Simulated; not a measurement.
A computed series for Rh: point defects

The reference is a 64-atom supercell of Rh in the fcc (Cu type) structure (space group Fm-3m, No. 225; a = 3.8000 Å) at its relaxed geometry.

One neutral defect a cell, atoms relaxed at fixed cell. The Rh interstitial sits on the octahedral site; a dumbbell, the usual form of self-interstitials in fcc metals, was not run. The S atom itself moved well off the centre of its site, along a cube axis; the table's displacements are those of host atoms only.

Level of theory: Kohn–Sham DFT with the r2SCAN functional, run with PAW and 500 eV plane waves, no SOC.

```tsv
change	largest displacement of a host atom from its site in the perfect cell	pressure
perfect supercell	–	0.1 GPa
Rh interstitial (started 1.90 Å from the nearest host atom)	0.39 Å	9.2 GPa
Li interstitial (started 1.61 Å from the nearest host atom)	0.20 Å	3.5 GPa
H interstitial (started 1.90 Å from the nearest host atom)	0.04 Å	0.9 GPa
S on a Rh site	0.04 Å	0.8 GPa
```

The defect cells are neutral and carry no finite-size correction. The final runs are not spin-polarised. All four defect cells have an odd electron count.
